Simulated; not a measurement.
The parent structure is NaI in the rock salt structure (space group Fm-3m, No. 225; a = 6.402 Å). Axes: x, y, z lie along the cube axes.

Calculations: Kohn–Sham DFT with the PBEsol functional, run with PAW and 420 eV plane waves, scalar-relativistic without spin-orbit coupling.

Modification: the cell is scaled by 1.0150 in all directions; the atoms relax in the strained cell.

Problem. Predict the stress tensor and what it implies for the stiffness.

Solution. Stress of the strained cell less that of the base (GPa, compression positive):
```
  -0.69    0.00    0.00
   0.00   -0.69    0.00
   0.00    0.00   -0.69
```

Then B = −ΔP/(ΔV/V₀) with ΔV/V₀ = 0.0457 gives secant stiffness values (nonlinear terms included at this strain): B ≈ 15 GPa.

Whether these cells are dynamically stable was not tested.
